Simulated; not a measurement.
Response to strain in hypothetical rock salt ZnSe

Consider ZnSe in the rock salt structure (space group Fm-3m, No. 225; a = 5.2711 Å; a hypothetical phase, not in the database extracts checked; relaxed with 0.1 eV smearing). Axes: x, y, z lie along the cube axes.

Strains are applied to the cell and any free atomic positions relax; under biaxial strain the out-of-plane vector relaxes too; under stress the whole cell relaxes.

Computed with PBEsol (plane waves to 420 eV, PAW, no spin-orbit coupling).

Notes on the quantities. pressure: mean of the normal stresses, compression positive; energy relative to the base: free energy F.

```csv
variant,volume per atom,pressure,energy relative to the base,space group
base,18.31 Å³,0.0 GPa,0 meV/atom,Fm-3m (No. 225)
"biaxial strain +2.08 %, plane normal [001], relaxed out of plane",18.79 Å³,-1.8 GPa,+6.8 meV/atom,I4/mmm (No. 139)
"biaxial strain −1.18 %, plane normal [110], relaxed out of plane",18.06 Å³,1.2 GPa,+2.3 meV/atom,Immm (No. 71)
isotropic strain −5.56 %,15.42 Å³,20.9 GPa,+160 meV/atom,Fm-3m (No. 225)
isotropic strain −0.61 %,17.97 Å³,1.6 GPa,+1.6 meV/atom,Fm-3m (No. 225)
uniaxial strain ε_xx = −0.37 %,18.24 Å³,0.3 GPa,+0.1 meV/atom,I4/mmm (No. 139)
uniaxial strain ε_zz = −2.61 %,17.83 Å³,2.4 GPa,+6.0 meV/atom,I4/mmm (No. 139)
tensor shear ε_xz = +2.91 %,18.29 Å³,0.1 GPa,+7.3 meV/atom,Immm (No. 71)
"uniaxial stress, 5 GPa tension along x",18.96 Å³,–,+23 meV/atom,I4/mmm (No. 139)
tensor shear ε_yz = −1.70 %,18.30 Å³,0.0 GPa,[?],Immm (No. 71)
```

Question: What belongs in the blanks?

Answer: 
- tensor shear ε_yz = −1.70 %, energy relative to the base: +2.5 meV/atom

Stability under load was not tested beyond the relaxation. The base started in Pnma and relaxed to Fm-3m at this level. All final runs are without spin polarisation.

The program is an electronic-structure code.
